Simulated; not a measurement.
The structure below was relaxed with PBE (PAW; 420 eV plane waves; spin-orbit coupling left out).

Space group Fddd, origin choice 1 (No. 70); a = 4.924 Å, b = 8.223 Å, c = 9.181 Å, α = 90.00°, β = 90.00°, γ = 90.00°

```csv
atom,site,symmetry,x,y,z
Pd,16f,.2.,0.0000,0.3302,0.0000
Ti,8a,222,0.0000,0.0000,0.0000
```

Question: Write out a cell with all atoms.

Answer: 
```cif
data_Pd16Ti8
_chemical_formula_sum 'Pd16 Ti8'
_space_group_name_H-M_alt 'P 1'
_space_group_IT_number 1
_cell_length_a 4.92373
_cell_length_b 8.22257
_cell_length_c 9.18076
_cell_angle_alpha 90.000
_cell_angle_beta 90.000
_cell_angle_gamma 90.000
loop_
_space_group_symop_operation_xyz
  'x, y, z'
loop_
_atom_site_label
_atom_site_type_symbol
_atom_site_fract_x
_atom_site_fract_y
_atom_site_fract_z
_atom_site_occupancy
Pd1 Pd 0.50000 0.16984 0.00000 1
Pd2 Pd 0.50000 0.83016 0.00000 1
Pd3 Pd 0.75000 0.08016 0.25000 1
Pd4 Pd 0.75000 0.41984 0.25000 1
Ti1 Ti 0.00000 0.00000 0.00000 1
Ti2 Ti 0.75000 0.75000 0.25000 1
Pd5 Pd 0.50000 0.66984 0.50000 1
Pd6 Pd 0.50000 0.33016 0.50000 1
Pd7 Pd 0.75000 0.58016 0.75000 1
Pd8 Pd 0.75000 0.91984 0.75000 1
Ti3 Ti 0.00000 0.50000 0.50000 1
Ti4 Ti 0.75000 0.25000 0.75000 1
Pd9 Pd 0.00000 0.16984 0.50000 1
Pd10 Pd 0.00000 0.83016 0.50000 1
Pd11 Pd 0.25000 0.08016 0.75000 1
Pd12 Pd 0.25000 0.41984 0.75000 1
Ti5 Ti 0.50000 0.00000 0.50000 1
Ti6 Ti 0.25000 0.75000 0.75000 1
Pd13 Pd 0.00000 0.66984 0.00000 1
Pd14 Pd 0.00000 0.33016 0.00000 1
Pd15 Pd 0.25000 0.58016 0.25000 1
Pd16 Pd 0.25000 0.91984 0.25000 1
Ti7 Ti 0.50000 0.50000 0.00000 1
Ti8 Ti 0.25000 0.25000 0.25000 1
```
This is the conventional cell.

A substituted structure can be a hypothetical phase: it was relaxed in the symmetry of its start and not tested for stability. No spin polarisation for TiPd2.
